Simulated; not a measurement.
**ZrO2: biaxial strain +4.90 %, plane normal [001], relaxed out of plane**

The reference is ZrO₂ (space group Pca2_1, No. 29; a = 5.2569 Å, b = 5.0502 Å, c = 5.0705 Å). Axes: x, y, z lie along a, b, c of the conventional cell.

It is then changed as follows: tensile biaxial strain of 4.90 % in the plane normal to [001], as in epitaxy on a mismatched substrate; the out-of-plane cell vector and the atoms relax.

Method: PBEsol, no spin-orbit coupling, earlier PAW set. Γ-centred 5×5×5 mesh, Fermi–Dirac width 0.05 eV.

The volume per atom grows by 0.85 Å³ to 12.07 Å³ and the shortest interatomic distance increases by 0.032 Å (2.034 Å → 2.066 Å). The energy goes up by 58 meV/atom and the band gap rises by 0.14 eV to 4.01 eV (an upper bound: an edge found on the path is not a true extremum; the changed cell). The out-of-plane strain is -2.23 % and the ratio −ε⊥/ε∥ is 0.46. The mean in-plane stress (compression positive) amounts to -13.1 GPa.

Whether these cells are dynamically stable was not tested. This is not the structure that ZrO2 has at room temperature and ambient pressure.
